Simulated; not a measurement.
Start of a relaxation of (Si,Ge,C) alloy cell C7Ge2Si7 (diamond start), prepared with a machine-learned potential:

```
CELL_PARAMETERS angstrom
     -0.93811     4.49515     4.48960
      4.48856    -0.93737     4.48999
      4.48675     4.49373    -0.93616
ATOMIC_POSITIONS crystal
  C  0.93547 0.12238 0.93641
  Si 0.99522 0.01459 0.51620
  Si 0.06111 0.59593 0.04783
  C  0.93578 0.43334 0.62573
  Si 0.51559 0.01447 0.99616
  Ge 0.42894 0.92590 0.42999
  C  0.62518 0.43344 0.93652
  Si 0.51622 0.49359 0.51680
  Si 0.13199 0.01552 0.13272
  C  0.01170 0.19602 0.69805
  C  0.19487 0.69088 0.19639
  Si 0.13222 0.63019 0.52125
  C  0.69739 0.19606 0.01249
  Ge 0.60092 0.09857 0.60169
  Si 0.51949 0.63033 0.13327
  C  0.69791 0.50879 0.69851
```

These are PBE (plane waves to 420 eV, PAW) values and carry that method's errors. No spin–orbit coupling. Its k-point mesh 4×4×4, Fermi–Dirac width 0.01 eV.

Held fixed: nothing of the cell; free forces relaxed under 0.03 eV/Å.

Task: What does it relax into, and how much energy is released?

Result: The energy falls by 5.387 eV, and the end has space group P1.

```
CELL_PARAMETERS angstrom
     -1.11880     4.55149     4.42049
      4.24912    -0.92615     4.16721
      4.65788     4.70678    -1.22349
ATOMIC_POSITIONS crystal
  C  0.91916 0.05431 0.90146
  Si 0.96044 0.04130 0.47202
  Si 0.02885 0.72372 0.93554
  C  0.99904 0.41827 0.68029
  Si 0.48497 0.04254 0.97107
  Ge 0.33315 0.79867 0.64075
  C  0.70392 0.41738 0.98763
  Si 0.53098 0.51000 0.45747
  Si 0.10515 0.05529 0.09922
  C  0.98854 0.19018 0.68125
  C  0.16914 0.69426 0.15692
  Si 0.12641 0.62935 0.45151
  C  0.69827 0.18912 0.98831
  Ge 0.55834 0.09582 0.58894
  Si 0.48418 0.64194 0.10913
  C  0.90946 0.49784 0.87849
```
